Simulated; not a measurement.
H2 on the (10-10) surface of alpha quartz (every outer O closed by H; a constructed slab, bottom: O), one in a cell of 28 Å², started at the site 'over H at depth 0.9 Å'

Host crystal: alpha quartz, with a band gap (PBE, scalar-relativistic without spin-orbit coupling).

These are PBE with D3(BJ) dispersion (plane waves to 420 eV, PAW) values and carry that method's errors.

Model: 29-atom slab, 12.2 Å thick at the start with caps and adatoms under the adsorbate (thin: gaps and levels are the slab's own), 4x4x1 mesh, Fermi-Dirac 0.01 eV, dipole correction, 13 atoms held, the rest relaxed; no symmetry held; no spin, no spin-orbit, no U. At the end no host atom lies within bonding distance. In D3-corrected PBE it is, or lies within 0.03 eV of, the lowest of the starts that converged.

| Item | Value |
|---|---|
| adsorption energy against H2(g) | -0.12 eV |
| gap of the slab on its k-mesh | 5.58 eV |
| highest filled level below the top vacuum level | 7.08 eV |
| change of the step from the bottom to the top vacuum level, against the clean slab | -0.031 eV |
| energy released by relaxation | 0.44 eV |
| height of the binding atom over the mean of the host atoms within 0.3 Å of the top one | 0.973 Å |
| nearest host atoms of the binding atom | H at 2.36 Å, O at 3.15 Å, H at 3.29 Å |
| largest move of a host atom | 0.24 Å |
| caution | the clean host was not checked against rearrangement in a larger or rattled cell |
| note | in the relaxation the adsorbate left its starting site by 2.5 Å |
| cost | roughly 50 core-minutes |

A negative adsorption energy means that the adsorbate is more stable on the surface than in its reference.
